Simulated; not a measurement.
System: spinel HgCr2O4. Method: HSE06 (PAW).

Input:

Input:
```yaml
crystal:
  lattice:
    - [0.0, 4.329, 4.329]
    - [4.329, 0.0, 4.329]
    - [4.329, 4.329, 0.0]
  atoms:
    - { symbol: Cr, position: [0.625, 0.125, 0.625], spin: 3.0 }
    - { symbol: Cr, position: [0.125, 0.625, 0.625], spin: 3.0 }
    - { symbol: Cr, position: [0.625, 0.625, 0.125], spin: 3.0 }
    - { symbol: Cr, position: [0.625, 0.625, 0.625], spin: 3.0 }
    - { symbol: Hg, position: [0.0, 0.0, 0.0], spin: 0.0 }
    - { symbol: Hg, position: [0.25, 0.25, 0.25], spin: 0.0 }
    - { symbol: O, position: [0.3964916879, 0.8105249362, 0.3964916879], spin: 0.0 }
    - { symbol: O, position: [0.4394750638, 0.8535083121, 0.8535083121], spin: 0.0 }
    - { symbol: O, position: [0.3964916879, 0.3964916879, 0.8105249362], spin: 0.0 }
    - { symbol: O, position: [0.8535083121, 0.4394750638, 0.8535083121], spin: 0.0 }
    - { symbol: O, position: [0.3964916879, 0.3964916879, 0.3964916879], spin: 0.0 }
    - { symbol: O, position: [0.8535083121, 0.8535083121, 0.8535083121], spin: 0.0 }
    - { symbol: O, position: [0.8105249362, 0.3964916879, 0.3964916879], spin: 0.0 }
    - { symbol: O, position: [0.8535083121, 0.8535083121, 0.4394750638], spin: 0.0 }
basis:
  ecutwfc: 460
  ecutrho_ratio: 4
  xc_grid: 2
kpoints:
  mp_grid: { grid: [6, 6, 6] }
hamiltonian:
  xc: hse06
  dispersion: none
  pseudopotentials: { kind: paw }
scf:
  occupations: { method: fermi_dirac, width: 0.01 }
  convergence: { dr2_threshold: 0.0000000014 }
output:
  forces: true
  stress: true
  eigenvalues: true
magnetization:
  spin_polarized: true
```

Excerpt of the program's output:

```
WARN output.stress: scf.exx.energy_threshold = 1e-6 eV is looser than the 1.4e-7 eV advised for a stress under a hybrid functional (1e-8 eV for each atom of …
Crystal: 14 atoms, lattice volume = 162.253 Å³
Basis set: ecut = 460 eV, 3695 PW (Γ), exchange–correlation on 90×90×90 points (8 copies of the dense FFT grid, shifted against one another)
Bands: 94, of which v1, the nominal top of the filled ones, is band 72 counted from 1 (71 counted from 0)
Symmetry: 48 space group operations
Space group: Fd-3m (ITA 227), of the structure as read, at distance tolerance 5.5e-5 Å
k-points: 16 of 216
Initial density: superposition of atomic densities (chi_scale 0.1, normalization cell, long waves kept (reshape's long-wave potential 0.10 eV rms))
spin=Collinear: Kerker preconditioning applied to the charge; magnetization (m = ρ↑ − ρ↓) channel mixes plain (no charge-response kernel on spin).
SCF 1 converged in 21 iterations: F = -45678.086319 eV  dr2 = 3.97e-10
Crystal: 14 atoms, lattice volume = 162.253 Å³
Initial density: handed on by an earlier stage of this run
Crystal: 14 atoms, lattice volume = 162.253 Å³
Crystal: 14 atoms, lattice volume = 162.253 Å³
SCF 4 converged in 5 iterations: F = -45682.232428 eV  dr2 = 6.26e-10
Magnetization: 12.0000 μB (78.0000 up, 66.0000 down)
Free energy (F): -45682.232428 eV
Internal energy: -45682.232428 eV  (E = F + TS)
E sigma→0 (E₀):  -45682.232428 eV
Fermi energy:    11.613487 eV
--- Forces (eV/Å), atoms counted from 1 ---
  atom   1  Cr     0.00000000     0.00000000     0.00000000
  atom   2  Cr     0.00000000    -0.00000000    -0.00000000
  atom   3  Cr     0.00000000     0.00000000    -0.00000000
  atom   4  Cr     0.00000000     0.00000000     0.00000000
  atom   5  Hg     0.00000000    -0.00000000    -0.00000000
  atom   6  Hg     0.00000000    -0.00000000    -0.00000000
  atom   7  O      0.21698478    -0.21698478     0.21698478
  atom   8  O      0.21698478    -0.21698478    -0.21698478
  atom   9  O      0.21698478     0.21698478    -0.21698478
  atom  10  O     -0.21698478     0.21698478    -0.21698478
  atom  11  O     -0.21698478    -0.21698478    -0.21698478
  atom  12  O      0.21698478     0.21698478     0.21698478
  atom  13  O     -0.21698478     0.21698478     0.21698478
  atom  14  O     -0.21698478    -0.21698478     0.21698478
--- Stress (GPa, compression-positive) ---
        1.125705      -0.000000       0.000000
       -0.000000       1.125705       0.000000
        0.000000       0.000000       1.125705
  P = ⅓ Tr σ = 1.1257 GPa (11.257 kbar)
```

The PAW data were made under PBE.

The run is spin-polarised with parallel starting moments, which need not be the measured order.

Note: the magnetic order was assumed, not searched for or taken from measurement. Note: cell and atoms aren't relaxed at this level (largest force component 0.22 eV/Å, pressure 1.1 GPa).

The program is a code for electronic structure.
